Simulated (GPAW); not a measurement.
Input and output of a self-consistent single point for CaPdF₆ (R-3, 8 atoms in the cell) (GPAW)

Method of the run: PBEsol, GPAW PAW datasets PBEsol (made by gpaw-setup) (plane waves; GPAW).

Input:

```python
from ase import Atoms
from ase.units import GPa
from gpaw import GPAW

atoms = Atoms(['Ca', 'Pd', 'F', 'F', 'F', 'F', 'F', 'F'],
              cell=[[2.570505, 1.484082, 4.891793],
                    [-2.570505, 1.484082, 4.891793],
                    [0.000000, -2.968164, 4.891793]],
              scaled_positions=[[0.500000, 0.500000, 0.500000],
                                [0.000000, 0.000000, 0.000000],
                                [0.384490, 0.063807, 0.781740],
                                [0.615510, 0.936193, 0.218260],
                                [0.781740, 0.384490, 0.063807],
                                [0.218260, 0.615510, 0.936193],
                                [0.063807, 0.781740, 0.384490],
                                [0.936193, 0.218260, 0.615510]],
              pbc=True)

calc = GPAW(mode={'name': 'pw', 'ecut': 900},
            xc='PBEsol',
            kpts={'size': (4, 4, 4), 'gamma': True},
            occupations={'name': 'fermi-dirac', 'width': 0.05},
            nbands=-8,
            convergence={'forces': 0.001, 'bands': -6},
            symmetry={'symmorphic': False, 'tolerance': 0.0005},
            maxiter=100)

atoms.calc = calc

energy = atoms.get_potential_energy()
print('Energy (eV):', round(energy, 6))
forces = atoms.get_forces()
print('Forces (eV/Ang):')
print(forces.round(5))
stress = atoms.get_stress()
print('Stress (GPa, Voigt):', (stress / GPa).round(4))
```

Output (repeated stretches shortened):

```
Input parameters:
  convergence: {bands: -6,
                forces: 0.001}
  kpts: {gamma: True,
         size: (4, 4, 4)}
  maxiter: 100
  mode: {ecut: 900,
         name: pw}
  nbands: -8
  occupations: {name: fermi-dirac,
                width: 0.05}
  symmetry: {symmorphic: False,
             tolerance: 0.0005}
  xc: PBEsol

species:
  Ca:
    name: Calcium
    Z: 20.0
    valence: 10
    core: 10
    charge: 0.0
    file: Ca.PBEsol.gz

    # Using partial waves for Ca as LCAO basis

  Pd:
    name: Palladium
    Z: 46.0
    valence: 16
    core: 30
    charge: 0.0
    file: Pd.PBEsol.gz

    # Using partial waves for Pd as LCAO basis

  F:
    name: Fluorine
    Z: 9.0
    valence: 7
    core: 2
    charge: 0.0
    file: F.PBEsol.gz

    # Using partial waves for F as LCAO basis

Reference energy: -171884.231635  # eV

Spin-paired calculation

Convergence criteria:
 Maximum [total energy] change in last 3 cyles: 0.0005 eV / valence electron
 Maximum integral of absolute [dens]ity change: 0.0001 electrons / valence electron
 Maximum integral of absolute [eigenst]ate change: 4e-08 eV^2 / valence electron
 Maximum change in the atomic [forces] across last 2 cycles: 0.001 eV/Ang OR
Maximum error relative to the maximum force is below inf
 Maximum number of scf [iter]ations: 100

Symmetries present (total): 6
Symmetries with fractional translations: 0
64 k-points: 4 x 4 x 4 Monkhorst-Pack grid + [1/8,1/8,1/8]
14 k-points in the irreducible part of the Brillouin zone
       k-points in crystal coordinates                weights
   0:     0.00000000    0.00000000    0.00000000          1/64
   1:     0.25000000    0.00000000   -0.25000000          6/64
   2:     0.25000000    0.00000000    0.00000000          6/64
   [... 7 lines left out ...]
          ...
  13:     0.50000000    0.50000000    0.50000000          1/64

Wave functions: Plane wave expansion
  Cutoff energy: 900.000 eV
  Number of coefficients (min, max): 6850, 6912
  Pulay-stress correction: 0.000000 eV/Ang^3 (de/decut=0.000000)

Occupation numbers: Fermi-Dirac:
  width: 0.0500  # eV

Eigensolver

Densities:
  Coarse grid: 40*40*40 grid
  Fine grid: 80*80*80 grid
  Total Charge: 0.000000

Density mixing:
  Method: separate
  Backend: pulay
  Linear mixing parameter: 0.05
  old densities: 5
  Damping of long wavelength oscillations: 50

Hamiltonian:
  XC and Coulomb potentials evaluated on a 80*80*80 grid
  External potential:
    NoExternalPotential

XC parameters: PBEsol with 2 nearest neighbor stencil

Number of atoms: 8
Number of atomic orbitals: 41
Number of bands in calculation: 42
Number of valence electrons: 68
Bands to converge: 36

Density initialized from atomic densities
  41 bands from LCAO basis set
  1 band from random numbers

Atomic positions and initial magnetic moments

Positions:
   0 Ca     0.000000    0.000000    7.337689    ( 0.0000,  0.0000,  0.0000)
   1 Pd     0.000000    0.000000    0.000000    ( 0.0000,  0.0000,  0.0000)
   2 F      0.824317   -1.655023    6.017086    ( 0.0000,  0.0000,  0.0000)
   3 F     -0.824317    1.655023    8.658293    ( 0.0000,  0.0000,  0.0000)
   4 F      1.021133    1.541391    6.017086    ( 0.0000,  0.0000,  0.0000)
   5 F     -1.021133   -1.541391    8.658293    ( 0.0000,  0.0000,  0.0000)
   6 F     -1.845450    0.113632    6.017086    ( 0.0000,  0.0000,  0.0000)
   7 F      1.845450   -0.113632    8.658293    ( 0.0000,  0.0000,  0.0000)

Unit cell:
           periodic     x           y           z      points  spacing
  1. axis:    yes    2.570505    1.484082    4.891793    40     0.1065
  2. axis:    yes   -2.570505    1.484082    4.891793    40     0.1065
  3. axis:    yes    0.000000   -2.968164    4.891793    40     0.1065

  Lengths:   5.721856   5.721856   5.721856
  Angles:   53.390288  53.390288  53.390282

Effective grid spacing dv^(1/3) = 0.1205

     iter     time        total  log10-change:
                         energy   eigst   dens  force
iter:   1 --:--:--   -50.551983   +0.19
iter:   2 --:--:--   -46.351426   -0.68  -1.19
iter:   3 --:--:--   -37.115703   +0.00  -1.25
iter:   4 --:--:--   -37.205638   -1.32  -1.50
iter:   5 --:--:--   -38.034690   -1.10  -1.51
iter:   6 --:--:--   -36.914366   -0.95  -1.63
iter:   7 --:--:--   -36.888089   -2.62  -2.32
iter:   8 --:--:--   -36.880431c  -2.92  -2.45
iter:   9 --:--:--   -36.878978c  -2.96  -2.59
iter:  10 --:--:--   -36.878424c  -4.42  -2.85
iter:  11 --:--:--   -36.879016c  -3.41  -2.93
iter:  12 --:--:--   -36.878461c  -4.11  -3.21
iter:  13 --:--:--   -36.878472c  -5.54  -3.59
iter:  14 --:--:--   -36.878521c  -5.38  -3.63
iter:  15 --:--:--   -36.878452c  -4.97  -3.69
iter:  16 --:--:--   -36.878449c  -6.25  -4.01c
iter:  17 --:--:--   -36.878454c  -6.10  -4.04c
iter:  18 --:--:--   -36.878449c  -5.55  -4.08c
iter:  19 --:--:--   -36.878451c  -6.33  -4.15c
iter:  20 --:--:--   -36.878451c  -6.24  -4.05c
iter:  21 --:--:--   -36.878451c  -6.91  -4.30c
iter:  22 --:--:--   -36.878451c  -6.92  -4.34c
iter:  23 --:--:--   -36.878451c  -7.82c -5.02c
iter:  24 --:--:--   -36.878451c  -8.12c -5.29c -3.07c

Converged after 24 iterations.

Dipole moment: (0.000000, 0.000000, 0.000000) |e|*Ang

Energy contributions relative to reference atoms: (reference = -171884.231635)

Kinetic:        +25.155365
Potential:      -29.696063
External:        +0.000000
XC:             -31.670101
Entropy (-ST):   -0.000000
Local:           -0.667652
SIC:             +0.000000
--------------------------
Free energy:    -36.878451
Extrapolated:   -36.878451

Showing only first 2 kpts
 Kpt  Band  Eigenvalues  Occupancy
  0    32     -0.20239    2.00000
  0    33     -0.20162    2.00000
  0    34      2.37304    0.00000
  0    35      2.37392    0.00000

  1    32      0.00758    2.00000
  1    33      0.02473    2.00000
  1    34      2.38744    0.00000
  1    35      2.54127    0.00000

Fermi level: 1.24134

Gap: 2.136 eV
Transition (v -> c):
  (s=0, k=6, n=33, [0.50, 0.00, 0.00]) -> (s=0, k=11, n=34, [0.50, 0.50, 0.00])
Direct/indirect transitions are different
Direct gap: 2.160 eV
Transition at: (s=0, k=11, n=33, [0.50, 0.50, 0.00])
Energy (eV): -36.878451

Forces in eV/Ang:
  0 Ca   -0.00000    0.00000   -0.00000
  1 Pd    0.00000    0.00000    0.00000
  2 F    -0.02490    0.03645    0.04047
  3 F     0.02490   -0.03645   -0.04047
  4 F    -0.01912   -0.03979    0.04047
  5 F     0.01912    0.03979   -0.04047
  6 F     0.04402    0.00333    0.04047
  7 F    -0.04402   -0.00333   -0.04047

Stress tensor:
     0.007266     0.000000    -0.000000
    -0.000000     0.007266     0.000000
    -0.000000     0.000000     0.008061
Stress (GPa, Voigt): [ 1.1642  1.1642  1.2915  0.     -0.      0.    ]
```

The run converged in 24 iterations. GPAW prints stress with tension positive.

At such cutoffs GPAW's stress carries a finite-basis (Pulay) error, which enters relaxed cells too; its log prints stress with tension positive.

The starting cell comes from a database of computed structures (which also holds hypothetical and non-ambient phases and stackings), without a prior relaxation at this level.

Cost on one core of a shared machine: roughly 90 s.
